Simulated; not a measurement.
HgF (I4/mmm, No. 139; cell taken from a computed entry): properties by level of theory

| level (code) | equilibrium lattice constant a (Å) | c axis length (Å) | cohesive energy (eV/atom) |
|---|---|---|---|
| LDA | 3.537 | 10.884 | 2.64 |
| PBE-D3(BJ) | 3.752 | 10.940 | 2.06 |
| r²SCAN+rVV10 | 3.594 | 11.013 | 2.19 |

Caveats: the relaxation could not lower the start's symmetry, so the cell can be a saddle point above a distorted one (LDA, PBE-D3(BJ), r²SCAN+rVV10). The program's density-functional and Hartree–Fock values are scalar-relativistic unless marked +SOC, with PAW data made under PBE.

Free atoms are spin-polarised, in the lowest state found; at levels without +SOC their spin–orbit coupling is left out.

Computed values are for the static lattice.

The program is an electronic-structure code.
